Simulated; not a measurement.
Step 3 of the relaxation of Ni interstitial in beta Si3N4, charge +1: positions (Å) and forces (eV/Å). Method: PBE, PAW (plane waves to 420 eV). 2×2×2 shifted k-points, spin-polarised from a moment of 1 μB. The relaxation began from host sites, with small random moves. Other starts of this defect can end lower.

```
85
Lattice="7.6637 0.0000 0.0000 0.0000 13.2739 0.0000 0.0000 0.0000 8.7798" Properties=species:S:1:pos:R:3:forces:R:3 pbc="T T T"
Si     0.2175     2.7264     0.7470    0.1769    0.0529   -0.0738
Si     1.3922     5.4821     0.7358    0.0362    0.0461   -0.0444
Si     1.6065     8.1712     2.2003   -0.0093    0.0136   -0.0357
Si     2.2260    11.7098     0.7499   -0.0511    0.0551   -0.1197
Si     2.4242     1.1715     2.2042   -0.0291    0.0254    0.0213
Si     3.6118     3.9384     2.1963    0.0058    0.0085   -0.0269
Si     4.0488     9.3292     0.7373   -0.0459   -0.0364   -0.0522
Si     5.2326    12.1028     0.7547   -0.0957    0.0154    0.0340
Si     5.4270     1.5237     2.2039    0.0795    0.0132    0.0479
Si     6.0495     5.1101     0.7354   -0.0212    0.0339   -0.0027
Si     6.2688     7.7974     2.2012   -0.0164    0.0248   -0.0152
Si     7.4564    10.5631     2.2140   -0.1226    0.0215   -0.0002
N     -0.0044     4.4384     0.7277   -0.0584   -0.0556    0.0158
N     -0.0020     8.8444     2.1974    0.0221   -0.0210    0.0112
N      1.0321     2.2134     2.2001   -0.0425    0.0226   -0.0154
N      1.3859    11.2774     2.2018   -0.0122   -0.0822    0.1386
N      1.4252     6.4356     2.1964    0.0043   -0.0213    0.0006
N      2.2808     0.2035     0.7203   -0.0169    0.0438   -0.0833
N      2.4398     8.6473     0.7326    0.0528   -0.0195    0.0051
N      2.7935     4.4354     0.7329   -0.0028   -0.0126   -0.0202
N      3.8258     2.2000     2.1787    0.0445    0.0135   -0.0381
N      3.8331    11.0728     0.7236    0.0465   -0.0062   -0.0124
N      4.8646     8.8428     2.1984   -0.0102   -0.0152    0.0058
N      5.2144     4.6362     2.1954   -0.0040   -0.0153   -0.0231
N      5.2255    13.0621     2.2042    0.0104    0.0739   -0.0291
N      6.2331     6.8433     0.7375   -0.0152   -0.0259   -0.0145
N      6.3131     1.9346     0.7283   -0.0340    0.0266    0.1026
N      6.6523    11.0929     0.7395    0.0640   -0.1184   -0.0091
Si     0.2125     2.7084     3.6615   -0.0405   -0.0302    0.0209
Si     1.3920     5.4795     3.6612    0.0086   -0.0231   -0.0256
Si     1.6076     8.1719     5.1244    0.0048   -0.0021   -0.0011
Si     2.2270    11.7399     3.6615    0.0341    0.0155    0.1052
Si     2.4442     1.1660     5.1101    0.0084    0.1321    0.0252
Si     3.6154     3.9483     5.1197    0.0028   -0.1125    0.0108
Si     4.0455     9.3310     3.6652   -0.0265   -0.0020   -0.0031
Si     5.2171    12.1065     3.6711    0.0501    0.0162    0.0139
Si     5.4321     1.5402     5.1096    0.0107   -0.0075    0.1126
Si     6.0525     5.1053     3.6604    0.0078    0.0026    0.0069
Si     6.2677     7.7966     5.1256    0.0090    0.0375   -0.0023
Si     7.4498    10.5675     5.1189    0.0358    0.0071   -0.0056
N     -0.0034     4.4313     3.6615    0.0021    0.0359   -0.0035
N      0.0004     8.8440     5.1241   -0.0251    0.0050   -0.0168
N      1.0229     2.1856     5.1199    0.0522   -0.0364   -0.0283
N      1.3793    11.2979     5.1266   -0.0951   -0.0552   -0.0927
N      1.4348     6.4336     5.1251   -0.0178    0.0014    0.0102
N      2.4071     0.2072     3.6522   -0.0320   -0.1127   -0.0195
N      2.4479     8.6267     3.6604    0.0185    0.0203    0.0203
N      2.7982     4.4374     3.6565   -0.0184    0.0478    0.0212
N      3.8308     2.2154     5.1167   -0.0405   -0.0030   -0.0318
N      3.8297    11.0626     3.6699   -0.0316   -0.0185   -0.0146
N      4.8593     8.8359     5.1289    0.0206   -0.0173    0.0084
N      5.2123     4.6477     5.1231    0.0292    0.0311    0.0071
N      5.2613    13.0731     5.1295   -0.0092   -0.0309   -0.0688
N      6.2293     6.8430     3.6616    0.0160   -0.0157   -0.0121
N      6.2835     1.9806     3.6520   -0.0149    0.0212   -0.0582
N      6.6362    11.0880     3.6631    0.0309   -0.0172   -0.0484
Si     0.2045     2.7110     6.5634    0.0301   -0.0355    0.0299
Si     1.3943     5.4762     6.5842    0.0192    0.0356    0.0264
Si     1.6125     8.1624     8.0488   -0.0284    0.0713    0.0246
Si     2.2278    11.7494     6.5724    0.0154    0.0108    0.0918
Si     2.4368     1.1668     8.0221   -0.0185    0.1059    0.0539
Si     3.6130     3.9495     8.0508    0.0003    0.0143   -0.0002
Si     4.0489     9.3381     6.5914   -0.0486    0.0156   -0.0131
Si     5.2401    12.1014     6.5730   -0.1353    0.1402    0.0668
Si     5.4347     1.5663     8.0301    0.0125   -0.0385   -0.0146
Si     6.0568     5.1006     6.5842   -0.0449    0.0740    0.0035
Si     6.2673     7.7879     8.0507   -0.0086    0.0337    0.0072
Si     7.4281    10.5381     8.0343    0.0128    0.0846    0.1582
N      0.0015     4.4300     6.5844   -0.0135    0.0264    0.0232
N      0.0010     8.8337     8.0533    0.0385   -0.0391   -0.0109
N      0.9919     2.1612     8.0407    0.0589    0.0374    0.0697
N      1.3284    11.3595     8.0515    0.0013   -0.0418   -0.0467
N      1.4327     6.4321     8.0486    0.0007   -0.0749    0.0162
N      2.4446     0.2077     6.5752   -0.0190    0.0164   -0.0259
N      2.4397     8.6514     6.5904    0.0604   -0.0412    0.0058
N      2.7957     4.4289     6.5875   -0.0148    0.0424    0.0135
N      3.8267     2.2070     8.0622   -0.0494   -0.0745   -0.0213
N      3.8314    11.0781     6.6101    0.0272   -0.0803    0.0001
N      4.8661     8.8379     8.0535    0.0029    0.0062    0.0276
N      5.2147     4.6391     8.0513    0.0453   -0.0117    0.0077
N      5.3831    13.0715     8.0620    0.0869   -0.0095   -0.0546
N      6.2377     6.8397     6.5877   -0.0189   -0.0662    0.0207
N      6.2717     2.0084     6.5733   -0.0836    0.0066   -0.0657
N      6.6261    11.0608     6.5815    0.0737   -0.0946   -0.0899
Ni     0.0238     0.0160    -0.0469    0.0528   -0.0636   -0.0003
```

The cell's energy here lies 0.067 eV above the relaxed end, reached after 19 steps.
